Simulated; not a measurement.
O on the 1x1 (110) surface of 3C silicon carbide (cut with top plane C + Si), one in a 1x1 cell, energies for each (13.6 Å²). Energies are against ½ O2(g), without zero-point or thermal terms; each row is named by its start. No converged result for: 3 more starts.

Host crystal: 3C silicon carbide, with a band gap (PBE, scalar-relativistic without spin-orbit coupling).

Level of theory: PBE (plane waves to 420 eV, PAW).

Slab: 13 atoms, 7.7 Å thick at the start under the adsorbate (thin: gaps and levels are the slab's own); k 6x6x1, smearing 0.01 eV, dipole-corrected; 6 atoms held, the rest relaxed; each run with such symmetry as its start has; spin-polarised, no spin-orbit, no U, no dispersion correction.

A negative adsorption energy means that the adsorbate is more stable on the surface than in its reference. Starts that drift may end in the same place. Heights count from the host atoms within 0.3 Å of the top one. Moments of ungapped slabs depend on the mesh.

```csv
starting site,E_ads (eV),height (Å),nearest host atom (Å),bonded to,change of the vacuum step (eV),lateral drift (Å),moment (μB)
over Si at depth 1.5 Å,-1.71,0.80,C 1.36,C,0.42,0.1,0.1
over C at depth 1.5 Å,-1.17,1.03,Si 1.60,Si,2.77,0.2,0.3
hollow beside Si,-1.18,1.03,Si 1.60,Si,2.72,1.9,0.0
bridge C-Si (span 3.9 Å),-1.71,0.80,C 1.36,C,0.43,0.9,0.1
```
